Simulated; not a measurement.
Li$_{2}$O$_{2}$ (P6_3/mmc), PBEsol, rigid bands. Band gap 2.20 eV, N_c = 3.85e19 cm⁻³ and N_v = 8.65e20 cm⁻³ at 300 K, conductivity masses along z (a = (3.12, 0.00, 0.00) Å; b = (-1.56, 2.70, 0.00) Å; c = (0.00, 0.00, 7.56) Å) of 0.437 mₑ (electrons) and 2.88 mₑ (holes). Take k_BT = 0.02585 eV.

What built-in voltage has an abrupt junction with N_A = 1e17 and N_D = 1e18 cm⁻³, all dopants ionised?

V_bi = E_g/e − (k_BT/e) ln(N_c N_v/(N_A N_D)) = 2.20 − 0.02585 × 12.72 = 1.87 V, for the computed gap.

A film of it is 3 nm thick, with its normal along the direction named. Estimate the confinement energies in an infinite well.

ħ²π²/(2m t²) = 0.376 eV·nm²/(m/mₑ × t²) gives 95.6 meV for electrons and 14.5 meV for holes, so the gap would widen to about 2.31 eV. Finite barriers and nonparabolic bands lower this, and with several valleys or bands the heaviest mass along the normal sets the lowest level, not this average.

Find the intrinsic carrier density and the intrinsic Fermi level.

n_i = √(N_c N_v) exp(−E_g/2k_BT) = 1.82e20 × exp(−42.55) = 6.1e1 cm⁻³. The level lies (k_BT/2) ln(N_v/N_c) = 40 meV from mid-gap (positive towards the conduction band). Each 0.1 eV added to the gap lowers n_i by a factor of 6.9.

Rigid bands with the computed gap; masses take one relaxation time for all states. Spin-orbit coupling is left out.

Formula and space group known from diffraction (Crystallography Open Database), not checked to be the room-temperature form: Li2O2 (P6_3/mmc).
